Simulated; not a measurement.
## How the volume per atom of SnS (model structure, within 0.1 Å of Fm-3m, No. 225, 4 atoms in the cell) moves with the method

No measured value is used here.

```csv
level (code),value (Å³/atom)
PBE,25.01
PBEsol,23.68
PBE-D3(BJ),?
```

Q: Complete the blanks.

A: 
- PBE-D3(BJ), value (Å³/atom): 24.04

PBE-D3(BJ): a distance lies near a switch of the dispersion term, which can move the cell. The program's density-functional and Hartree–Fock values are scalar-relativistic unless marked +SOC, with PAW data made under PBE.

A model structure was made by putting elements into a prototype or built by hand; it is no filed structure, need not be a known phase, and can be a saddle point held by its symmetry.
